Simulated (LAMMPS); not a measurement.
MD of Co (hcp) at zero pressure, 900 atoms, as a liquid; each row is its own run.

All values are model results, not measurements: classical MD, pair style meam, file MoCoNiVFeAlCr_2nn.meam, run in LAMMPS.

| T (K) | D(Co) (cm²/s) |
|---|---|
| 1410 | 2.23e-5 |
| 1590 | 3.04e-5 |
| 1770 | 4.87e-5 |
| 2210 | 8.12e-5 |
| 2480 | 9.74e-5 |

### Question
Fit an Arrhenius law, ln y = a + b / x, to these rows (x is the first column, y the second) and predict the run at x = 1940.

### Answer
Least squares gives a = -7.1906 and b = -4982. The slope times kB gives an activation energy of 0.43 eV. At x = 1940 the fit predicts 5.78e-5 cm²/s. The run itself gave (5.7 ± 0.1) × 10^-5 cm²/s, so the fit is 1.9 % high.

Caution (rows 1410 and 1590): these liquids lie under the melting point of about 1620 K that MEAM MoCoNiVFeAlCr_2nn.meam gives, so they are undercooled.

Errors of D are the spread over four groups of atoms in one short run; a floor of about 5 %, a picked value, is safer.
